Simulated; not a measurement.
Ba: response to strain

The parent structure is Ba in the bcc (W type) structure (space group Im-3m, No. 229; a = 4.882 Å; relaxed with 0.1 eV smearing). Axes: x, y, z lie along the cube axes.

Strains are applied to the cell and any free atomic positions relax.

Computed with PBEsol, without spin-orbit coupling.

Notes on the quantities. pressure: mean of the normal stresses, compression positive; energy relative to the base: free energy F.

```csv
variant,pressure,energy relative to the base,volume per atom
base,0.0 GPa,0 meV/atom,58.17 Å³
uniaxial strain ε_zz = −3.00 %,0.3 GPa,[?],56.43 Å³
uniaxial strain ε_zz = −2.00 %,[?],[?],57.01 Å³
uniaxial strain ε_zz = −1.50 %,0.1 GPa,+0.6 meV/atom,57.30 Å³
uniaxial strain ε_zz = −1.00 %,0.1 GPa,+0.3 meV/atom,57.59 Å³
uniaxial strain ε_zz = −0.50 %,0.1 GPa,+0.1 meV/atom,57.88 Å³
uniaxial strain ε_zz = +0.50 %,0.0 GPa,0.0 meV/atom,58.47 Å³
uniaxial strain ε_zz = +1.00 %,-0.1 GPa,+0.2 meV/atom,58.76 Å³
uniaxial strain ε_zz = +2.00 %,-0.2 GPa,[?],59.34 Å³
uniaxial strain ε_zz = +3.00 %,-0.2 GPa,+1.8 meV/atom,59.92 Å³
```

Problem. What belongs in the blanks?

Solution. 
- uniaxial strain ε_zz = −3.00 %, energy relative to the base: +2.3 meV/atom
- uniaxial strain ε_zz = −2.00 %, pressure: 0.2 GPa
- uniaxial strain ε_zz = −2.00 %, energy relative to the base: +1.0 meV/atom
- uniaxial strain ε_zz = +2.00 %, energy relative to the base: +0.8 meV/atom

Stability against distortions was not tested.
